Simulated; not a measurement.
System: Ti vacancy in TiRu (Pm-3m) (neutral cell). The step: a nearby Ti atom hops onto the vacant site; the atom moves 2.94 Å along (-0.95, 0.00, 0.00) of the unit cell; the moving atom starts with neighbours 4 Ru at 2.63, 4 Ru at 2.70; 2 Ti at 3.07, 2 Ti at 3.08, Ti at 3.23 Å and ends with 4 Ru at 2.63, 4 Ru at 2.70; 2 Ti at 3.07, 2 Ti at 3.08, Ti at 3.23 Å. A PBE band (plane-wave PAW, a 2×2×3 k-point mesh shifted by half a step, 36 host sites, 27 SCF runs with any check of the saddle's order, static, no finite-size correction) gives a forward barrier of 2.63 eV. The saddle point's order was not checked, and it lies on a symmetry element of the cell, where a band can be held. Forms of the defect that were not tried may lie lower.

Single points at the band's start and saddle point can refine it. Rough cost of one point, in units of the band's mean SCF on the same machine:

```json
[
 {"Level": "PBE, a 3×3×5 k-point mesh shifted by half a step", "Cost of one point": "about 4"},
 {"Level": "r2SCAN at 500 eV, a 2×2×3 k-point mesh shifted by half a step", "Cost of one point": "about 3"}
]
```

Q: Which of these move the barrier by more than 0.1 eV, and how far does each move it?

A: Not one does. PBE, a 3×3×5 k-point mesh shifted by half a step: +0.01 eV; r2SCAN at 500 eV, a 2×2×3 k-point mesh shifted by half a step: +0.02 eV. Each functional is compared with PBE at the same k-points.

The program is a code for electronic structure.
